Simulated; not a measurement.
## Ca (Pm-3m): band-structure transport figures

Given:

```
CELL_PARAMETERS angstrom
      3.46957     0.00000     0.00000
      0.00000     3.46957     0.00000
      0.00000     0.00000     3.46957
ATOMIC_POSITIONS crystal
  Ca 0.00000 0.00000 0.00000
```

Computed with PBEsol, rigid bands (plane waves, PAW, scalar-relativistic). Cell: cell and atoms relaxed with PBEsol.

```
Quantity                                                          Result
------------------------------------  ----------------------------------
density of states at the Fermi level  0.924 states/(eV·cell), both spins
bare Sommerfeld coefficient                     2.2 mJ/(mol of atoms·K²)
Drude plasma energy                                               4.0 eV
root-mean-square Fermi velocity                                5.3e5 m/s
resistivity times τ                                      30 ×10⁻²² Ω·m·s
```

A metal at this level (no band gap); rigid bands, thermally averaged at 300 K, both spins. Spin-orbit coupling is left out. τ is one relaxation time for all states.

Ca (Pm-3m) is not the form stable at room temperature and pressure; it is a metastable, high-pressure, high- or low-temperature or hypothetical form.
